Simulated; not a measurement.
## LaScO3 (Pnma, No. 62)

All values below come from r²SCAN (PAW).

Run with plane-wave cutoff 560 eV, 6×4×6 k mesh (along the axes of the cell as run), Fermi–Dirac smearing 0.01 eV, scalar-relativistic PAW data made under PBE.

Cell (relaxed at this level):

LaScO₃ is taken in the orthorhombic space group Pnma (No. 62), Pearson symbol oP20. Conventional cell: a = 5.798 Å, b = 8.099 Å, c = 5.679 Å, α = 90.00°, β = 90.00°, γ = 90.00°. La on 4c has 12 O at 2.386–3.594 Å. Sc on 4b is coordinated by 6 O at 2.098–2.114 Å (octahedral). O1 on 4c is surrounded by 2 Sc at 2.109 Å and 1 La at 2.386 Å and 1 La at 2.533 Å and 2 La at 3.365–3.399 Å. O2 on 8d has 2 Sc at 2.098–2.114 Å and 4 La at 2.416–3.594 Å. (Neighbours: up to the widest gap in distance over summed covalent radii, below 1.35, at either atom; cation-cation and far metal-metal contacts left out.)

For LaScO3 (Pnma, No. 62), the band gap comes out as 4.50 eV.

Spin–orbit coupling is not included.

The computed numbers hold no vibrational or temperature effects.

The program is an electronic-structure code.
